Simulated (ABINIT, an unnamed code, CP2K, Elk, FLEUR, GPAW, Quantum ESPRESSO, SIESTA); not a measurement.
# One structure in several programs: Mg₃Sb₂ (P-3m1, 5 atoms in the cell)

Self-consistent single point, at a second geometry (lattice scaled by 0.98). First geometry:

```yaml
crystal:
  lattice:
    - [4.50256, 0.00000, 0.00000]
    - [-2.25128, 3.89933, 0.00000]
    - [0.00000, 0.00000, 7.13391]
  atoms:
    - { symbol: Mg, position: [0.00000, 0.00000, 0.00000] }
    - { symbol: Mg, position: [0.33333, 0.66667, 0.36662] }
    - { symbol: Mg, position: [0.66667, 0.33333, 0.63338] }
    - { symbol: Sb, position: [0.33333, 0.66667, 0.77187] }
    - { symbol: Sb, position: [0.66667, 0.33333, 0.22813] }
```

Shared settings, as the unnamed code writes them: kpoints.mp_grid.grid = 7 7 4; scf.occupations.method = fermi_dirac; scf.occupations.width = 0.05 eV. Potentials and cutoffs stand in the table.

```tsv
code	model	ΔF from the first geometry (meV/atom)	pressure (GPa)	largest force (eV/Å)	gap on the mesh (eV)	cutoff
ABINIT	PBE, norm-conserving pseudopotentials (PseudoDojo nc-sr-05 PBE standard)	46.0	7.00	0.442	–	42 Ha
SIESTA	GGA PBE, numerical atomic orbitals DZP, PseudoDojo PBE standard norm-conserving potentials (rewritten from UPF to PSML)	64.6	9.35	0.779	0.239	grid 400 Ry
unnamed code	PBE, default PAW files	45.7	6.97	0.438	0.329	420 eV
Elk	PBE, all-electron FP-LAPW, Elk's shipped species files, default APW+lo basis	45.6	–	–	–	rgkmax 7
Quantum ESPRESSO	PBE, GBRV 1.5 ultrasoft (PBE) pseudopotentials	45.4	6.96	0.436	0.332	40 Ry
GPAW	PBE, GPAW PAW datasets PBE (gpaw-data 1.0.1)	44.4	6.83	0.428	0.335	800 eV
FLEUR	PBE, all-electron FLAPW (FLEUR), scalar-relativistic valence	45.9	–	–	0.327	Kmax 4.2 1/bohr
CP2K	PBE, GPW, DZVP-MOLOPT-SR-GTH basis, GTH-PBE potentials (GTH_POTENTIALS)	61.2	8.81	0.477	–	grid 1000 Ry
```

Size of the force on each atom (eV/Å): Sizes of forces hide their directions.

```json
[
 {"code": "ABINIT", "Mg1": "0.000", "Mg2": "0.047", "Mg3": "0.047", "Sb4": "0.442", "Sb5": "0.442"},
 {"code": "SIESTA", "Mg1": "0.000", "Mg2": "0.087", "Mg3": "0.087", "Sb4": "0.779", "Sb5": "0.779"},
 {"code": "unnamed code", "Mg1": "0.000", "Mg2": "0.051", "Mg3": "0.051", "Sb4": "0.438", "Sb5": "0.438"},
 {"code": "Quantum ESPRESSO", "Mg1": "0.000", "Mg2": "0.051", "Mg3": "0.051", "Sb4": "0.436", "Sb5": "0.436"},
 {"code": "GPAW", "Mg1": "0.000", "Mg2": "0.048", "Mg3": "0.048", "Sb4": "0.428", "Sb5": "0.428"},
 {"code": "CP2K", "Mg1": "0.000", "Mg2": "0.121", "Mg3": "0.121", "Sb4": "0.477", "Sb5": "0.477"}
]
```

A dash marks a value that a program does not give, or that is left out as unsure.

No gap is tabulated for ABINIT, Elk and CP2K: it is not read from that output, or partly filled or unconverged empty levels leave it unsure.

Gaps are read on the mesh.

On the unnamed code's run: spin-orbit coupling is off.

The spread over the programs that give each value: ΔF from the first geometry within 20.2 meV/atom; pressure within 2.52 GPa; largest force within 0.351 eV/Å; gap on the mesh within 0.096 eV.

SIESTA and CP2K use small atom-centred bases, whose incompleteness enters pressures, forces and empty levels differently from a plane-wave cutoff. Elk and FLEUR treat all electrons, but the usual bases taken here (sphere radii, linearisation, local orbitals, empty states) were not tested for convergence, so the values are no reference for the others. The unnamed code's pressure is given at a fixed set of plane waves, as the other plane-wave codes print theirs. In the pressure, SIESTA (by 2.39) and CP2K (by 1.84) lie more than 1 GPa from the median of the plane-wave programs. In the force vectors, SIESTA (by 0.342) and CP2K (by 0.171) lie more than 0.08 eV/Å from the median of the plane-wave programs.

The starting cell comes from a database of computed structures (which also holds hypothetical and non-ambient phases and stackings), without a prior relaxation at this level. Its lattice was rescaled by a random factor within 2.5 % of one. For this run, on top of that: lattice scaled by 0.98.

Keys are those of the unnamed code.
